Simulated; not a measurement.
MgI2 (1×1) on InSe (1×1), started at antiparallel, no shift (MgI2 octahedral (1T); with Se of the lower layer towards I of the upper; facing atoms over hollows or bridges; layers strained to one cell)

Values marked by level come from PBE+D3(BJ) (plane waves to 420 eV, PAW); PBE+D3(BJ) with spin-orbit coupling (plane waves to 420 eV, PAW); HSE06 (plane waves to 420 eV, PAW). Geometries and values that name no level are of the first. Values not marked SOC have no spin–orbit coupling; PBE gaps are too small against experiment. Its k-point mesh 9×9×1, Fermi–Dirac width 0.01 eV. HSE06 ran on meshes of its own (6×6×1); its edges and gaps are taken over the mesh and over extra points off it, mostly where PBE has its edges. A dipole correction is on.

- gap between facing atomic planes: 3.28 Å
- step of the vacuum level across the stack (top less bottom): -0.13 eV
- in-plane strain of MgI2 against the same sheet relaxed alone: -2.5 %
- interaction energy of the frozen layers: -15.9 meV/Å²
- interaction energy without the D3 term at this geometry: +2.7 meV/Å²
- PBE gap over the mesh and listed points off it: 1.57 eV, indirect (lowest direct gap 1.62 eV)
- valence and conduction edges under the vacuum level of the lower face: 5.88 and 4.31 eV
- HSE06 gap at the same geometry: 2.34 eV
- PBE+SOC gap at the same geometry: 1.52 eV
- valence and conduction offsets, upper less lower, from the shift of the potential inside the sheets: -0.25 and +1.68 eV
- pair of offsets from the separate layers' vacuum levels: -0.12 and +1.81 eV
- alignment of the rigid sheets, which mixing between the layers can blur: type I (straddling)

```xyz
7
Lattice="4.0291 0.0000 0.0000 -2.0145 3.4893 0.0000 0.0000 0.0000 29.8800" Properties=species:S:1:pos:R:3 pbc="T T T"
Se     2.0145     1.1631     8.9165
In     0.0000     2.3262    10.2103
In     0.0000     2.3262    13.0042
Se     2.0145     1.1631    14.2962
I      0.0000     2.3262    17.5776
Mg     0.0000     0.0000    19.2893
I      2.0145     1.1631    21.0058
```
